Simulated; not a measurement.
## ZrC: response to strain

Base system: ZrC in the rock salt structure (space group Fm-3m, No. 225; a = 4.7088 Å; relaxed with 0.1 eV smearing). Axes: x, y, z lie along the cube axes.

Strains are applied to the cell and any free atomic positions relax; under biaxial strain the out-of-plane vector relaxes too.

The values are results of PBE (PAW, without spin-orbit coupling), not measurements.

```tsv
biaxial strain, plane normal [111], relaxed out of plane (%)	out-of-plane strain (%)
0	0.00
0.42	-0.24
0.83	-0.47
1.25	-0.70
1.67	?
2.08	-1.17
2.5	-1.40
```

Problem. Fit ε⊥ = −νε + γε² (strains in %) to the rows shown and predict the withheld row.

Solution. Least squares on the printed values gives ν = 0.57 (the biaxial Poisson response) and γ = 0.002 (largest residual 0.00 %); this predicts -0.94 %, and the run gives -0.94 %, in agreement.

Stability against distortions was not tested. All final runs are without spin polarisation.
